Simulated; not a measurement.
# ZrS3 (P2₁/m, No. 11, 8 atoms in the cell; start mp-9921)

The numbers are results of LDA (PAW), not measurements.

Settings: plane-wave cutoff 520 eV, 8×10×4 k mesh (along the axes of the cell as run), Fermi–Dirac smearing 0.01 eV, scalar-relativistic PAW data made under PBE.

Cell (relaxed at this level):

```
CELL_PARAMETERS angstrom
      5.01682     0.00000     0.01772
      0.00000     3.57606     0.00000
     -1.11991     0.00000     8.74181
ATOMIC_POSITIONS crystal
  Zr 0.28405 0.75000 0.65693
  Zr 0.71595 0.25000 0.34307
  S  0.88138 0.75000 0.16496
  S  0.11862 0.25000 0.83504
  S  0.23762 0.25000 0.44406
  S  0.76238 0.75000 0.55594
  S  0.53159 0.25000 0.83166
  S  0.46841 0.75000 0.16834
```

* **band gap**: 0.83 eV
* **smallest direct gap on the k points sampled**: 0.99 eV
* **direct gap at Γ**: 1.00 eV

Spin–orbit coupling is not included.

Computed values are for the static lattice.

Computing time: around 70 core-seconds (rough).

A start named mp-… is a Materials Project structure, which need not be a measured phase.
